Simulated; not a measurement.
System: L1₂ (Cu3Au-type) Pt₃Co. Method: PBEsol-D3(BJ) (PAW).

Run with plane-wave cutoff 520 eV, 14×14×14 k mesh, Fermi–Dirac smearing 0.05 eV, spin-polarised with parallel moments, scalar-relativistic PAW data made under PBE.

A third-order Birch–Murnaghan fit to the energies gives V0 = 13.664 Å³/atom, B0 = 290 GPa, B′ = 5.2.

```tsv
V (Å³/atom)	P (GPa)
12.843	21.15
13.117	___
13.390	6.20
13.663	0.01
13.936	-5.45
14.210	___
14.483	___
```

Q: Estimate the withheld pressures from this fit; the answers are the runs' own values.

A: 
- 13.117, P (GPa): 13.21
- 14.210, P (GPa): -10.27
- 14.483, P (GPa): -14.52

The formula P = (3/2) B0 (x^(7/3) − x^(5/3)) [1 + (3/4)(B′ − 4)(x^(2/3) − 1)] with x = V0/V meets the computed pressures within 0.04 GPa when these rounded values are put in.

Spin–orbit coupling is not included.

Static lattice: no zero-point or thermal effects.

The program is a first-principles code.
